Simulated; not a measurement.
Structure of amorphous silicon nitride (Si36N48) (periodic cell):

```xyz
84
Lattice="9.9719 0.0000 0.0000 0.0000 9.9719 0.0000 0.0000 0.0000 9.9719" Properties=species:S:1:pos:R:3 pbc="T T T"
Si     7.6227     9.2012     6.4337
Si     8.7352     2.4079     9.2925
Si     1.1894     4.0785     4.2768
Si     2.5227     8.6450     6.3777
Si     7.0987     7.6135     1.0141
Si     9.7773     8.0678     2.0382
Si     3.9535     7.8710     1.4133
Si     9.6986     1.7391     5.9853
Si     1.2612     9.9420     3.8832
Si     6.9645     0.2100     8.9267
Si     5.4191     7.5260     5.7297
Si     0.8207     0.4954     1.0010
Si     5.8544     2.4884     0.6652
Si     5.0149     0.5962     6.2985
Si     9.4491     3.2548     1.6279
Si     1.2741     5.5533     1.3852
Si     7.1604     2.5043     6.8627
Si     3.2581     0.7954     1.2386
Si     4.1941     3.5258     4.7055
Si     5.5248     5.1400     7.2234
Si     4.0194     3.9159     1.4537
Si     6.0691     0.0623     1.9960
Si     2.9729     5.7333     6.2210
Si     7.6477     6.8776     4.0617
Si     8.3582     3.7665     4.4525
Si     4.8639     6.1233     3.0526
Si     5.9016     5.6174     0.0681
Si     7.8783     5.6031     6.5851
Si     0.7846     6.5224     8.1069
Si     2.7808     1.5465     5.4820
Si     3.1916     5.9155     9.2354
Si     8.8638     5.5198     9.3890
Si     7.0810     1.8675     3.4739
Si     8.4496     9.4773     4.1855
Si     2.0307     7.0608     3.8210
Si     1.7586     8.7066     9.4438
N      3.7265     7.3260     6.1781
N      2.8487     5.0214     0.7562
N      6.0577     1.3000     7.4652
N      8.2163     8.0694     5.1486
N      5.8879     9.1457     5.9446
N      8.2971     3.0160     2.8895
N      5.4436     6.8128     1.3742
N      4.3308     4.6411     6.0682
N      4.7949     5.5959     8.7279
N      0.4502     6.1230     9.8684
N      1.8856     8.5365     4.7085
N      7.8862     9.1204     8.0723
N      5.6824     4.1537     0.8219
N      2.2350     0.3349     9.8731
N      4.4272     4.4102     3.1591
N      2.2160     5.5869     7.8020
N      8.8191     3.9619     0.1057
N      0.7297     4.2056     2.4469
N      1.9161     0.7185     2.4126
N      3.9966     2.3054     0.8000
N      4.4062     9.5223     1.6912
N      6.9749     4.1938     7.3103
N      9.8517     3.3180     5.1642
N      9.7745     9.4285     3.1336
N      5.9082     6.8790     4.1336
N      3.4839     7.0946     2.8937
N      7.4256     6.3641     9.8406
N      4.4903     1.8094     5.1010
N      1.8423     5.6580     4.8595
N      8.2118     5.4259     4.8311
N      2.5157     3.1130     4.7344
N      8.1426     7.3842     2.3937
N      7.0684     2.7323     5.0509
N      1.3913     8.1954     7.7757
N      7.1184     1.8217     9.6553
N      3.3135     0.2232     6.5917
N      3.0373     7.5783     9.9280
N      7.0691     0.1012     3.4151
N      5.9924     1.7707     2.1784
N      8.5714     0.5052     5.5760
N      8.8852     2.2100     7.5426
N      6.8153     9.2640     0.5849
N      0.3176     8.8407     0.5756
N      1.1523     0.9594     5.3179
N      9.2008     5.8672     7.6766
N      0.9580     6.8874     2.4839
N      9.7785     1.8143     0.6568
N      6.4182     6.5402     6.7436
```

All values below come from PBE, scalar-relativistic without spin-orbit coupling (plane waves to 420 eV, PAW).

The cell was made by melting and quenching with the CHGNet potential and then relaxed with DFT. N atoms were pushed apart under 1.9 Å during the dynamics, to hinder bonds among them. It is the lowest in DFT energy of 2 quenches. It is a model cell: composition and starting density were chosen by hand, and all elements were melted together. No dispersion term was used. Its density started from a set value of 2.72 and ended at 2.82 g/cm³. The simulated quench (nominally 150 K/ps over its main leg) is rapid and tends to freeze in more defects than a deposited or slowly cooled glass has. A cell of this size samples the disorder only roughly. The volume was free in the relaxation, at fixed shape. Stress components on the final sampling reach 6.8 GPa.

Neighbours within Si-Si 2.60 Å, Si-N 2.12 Å, N-N 1.70 Å count as bonded. Two cations that share two anions don't count as bonded, nor two that share one unless they lie closer than Si-Si 2.38 Å.

Give the coordination numbers, mean bond lengths and angles.


```json
{
 "Mean coordination of Si by anions": "4.00 (36 with 4)",
 "Mean coordination of N": "3.00 (1 with 2, 46 with 3, 1 with 4)",
 "Mean Si-N bond": "1.761 Å (spread 0.052 Å, 144 counted)",
 "Bond angle at Si": "mean 109.4°, spread 13.2°",
 "Bond angle at N": "mean 116.6°, spread 16.5°"
}
```

Which atoms depart from the most common coordination of their element?

N43 has 4 (Si7 1.83 Å, Si27 1.83 Å, Si5 1.87 Å, Si26 1.90 Å); N48 has 2 (Si10 1.65 Å, Si1 1.66 Å).

List the pairs of like atoms that count as bonded by the rules above.

There are none by these rules.
